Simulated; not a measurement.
End structure of a constructed model of the (111) surface of fcc Rh, p(2x2) layer of Sn, one a cell, on the site that continues the host's stacking (bottom of the slab: a bare face, its two planes held):

```yaml
crystal:
  lattice:
    - [5.41644, 0.00000, 0.00000]
    - [-2.70822, 4.69077, 0.00000]
    - [0.00000, 0.00000, 30.00000]
  atoms:
    - { symbol: Rh, position: [0.16667, 0.83333, 0.27443] }
    - { symbol: Rh, position: [0.16667, 0.33333, 0.27443] }
    - { symbol: Rh, position: [0.66667, 0.83333, 0.27443] }
    - { symbol: Rh, position: [0.66667, 0.33333, 0.27443] }
    - { symbol: Rh, position: [0.33333, 0.66667, 0.34814] }
    - { symbol: Rh, position: [0.33333, 0.16667, 0.34814] }
    - { symbol: Rh, position: [0.83333, 0.66667, 0.34814] }
    - { symbol: Rh, position: [0.83333, 0.16667, 0.34814] }
    - { symbol: Rh, position: [0.50000, 0.50000, 0.42129] }
    - { symbol: Rh, position: [0.49993, 0.99996, 0.42113] }
    - { symbol: Rh, position: [0.00004, 0.50007, 0.42113] }
    - { symbol: Rh, position: [0.00004, 0.99996, 0.42113] }
    - { symbol: Rh, position: [0.66599, 0.33401, 0.49510] }
    - { symbol: Rh, position: [0.66599, 0.83198, 0.49510] }
    - { symbol: Rh, position: [0.16802, 0.33401, 0.49510] }
    - { symbol: Rh, position: [0.16667, 0.83333, 0.49584] }
    - { symbol: Rh, position: [0.83333, 0.16667, 0.56665] }
    - { symbol: Rh, position: [0.83256, 0.66628, 0.56944] }
    - { symbol: Rh, position: [0.33372, 0.16744, 0.56944] }
    - { symbol: Rh, position: [0.33372, 0.66628, 0.56944] }
    - { symbol: Rh, position: [0.99696, 0.00304, 0.64198] }
    - { symbol: Rh, position: [0.99696, 0.49393, 0.64198] }
    - { symbol: Rh, position: [0.50607, 0.00304, 0.64198] }
    - { symbol: Rh, position: [0.50000, 0.50000, 0.64266] }
    - { symbol: Sn, position: [0.16667, 0.83333, 0.71308] }
```

Set-up: 25 atoms, 13.5 Å thick at the start with caps and adatoms (thin: gaps and levels are the slab's own); mesh 8x8x1; 0.1 eV smearing; dipole correction on; 8 atoms held, the rest relaxed; start symmetry kept, larger cells not searched; no spin, no spin-orbit, no U. It is one candidate, not shown to be the stable structure of the face.

**Question.** Give the work function of the top face at the level PBE run with an electronic-structure code.

**Answer.** 4.38 eV
